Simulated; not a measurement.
System: MgB4 (Pnma, No. 62). Method: r²SCAN (plane waves, PAW).

Run with plane-wave cutoff 560 eV, 8×6×6 k mesh (along the axes of the cell as run), Fermi–Dirac smearing 0.01 eV, scalar-relativistic PAW data made under PBE.

Cell (relaxed at this level):

Space group Pnma (No. 62); a = 5.485 Å, b = 4.380 Å, c = 7.396 Å, α = β = γ = 90.00°

| atom | site | symmetry | x | y | z |
|---|---|---|---|---|---|
| Mg | 4c | .m. | 0.0428 | 0.2500 | 0.3613 |
| B | 4c | .m. | 0.2214 | 0.2500 | 0.6523 |
| B | 4c | .m. | 0.0521 | 0.2500 | 0.8521 |
| B | 8d | 1 | 0.1328 | 0.0581 | 0.0628 |

Task: Predict the band gap, pressure derivative B′ of the bulk modulus, bulk modulus B0, direct gap at Γ and smallest direct gap on the k points sampled.

Result: 
band gap: 0.44 eV (indirect)
pressure derivative B′ of the bulk modulus: 3.4
bulk modulus B0: 162 GPa
direct gap at Γ: 0.89 eV
smallest direct gap on the k points sampled: 0.87 eV

Note: the bulk modulus comes from volumes at which shape and atoms were relaxed.

The program is a first-principles code.
